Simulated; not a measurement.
Ti vacancy + C vacancy in rock-salt TiC (start: the Ti site; C 2.17 Å away; 64-site cell, 4×4×4 shifted sampling), charge 0. All values below come from PBE, PAW (plane waves to 420 eV).

| Property | Value |
|---|---|
| total energy of the defect cell | -85314.2770 eV |
| total energy of the perfect cell | -88072.6254 eV |
| μ(C) in graphite, atoms added −1 | -250.9442 eV |
| μ(Ti) in hcp Ti, atoms added −1 | -2499.6668 eV |
| Δμ(C), Ti-rich | -1.331 eV |
| Δμ(Ti), Ti-rich | -0.330 eV |

Problem. Work out the formation energy.

Solution. E_f = E(defect) − E(perfect) − Σ n μ = 2758.348 − (2752.272) = 6.08 eV.
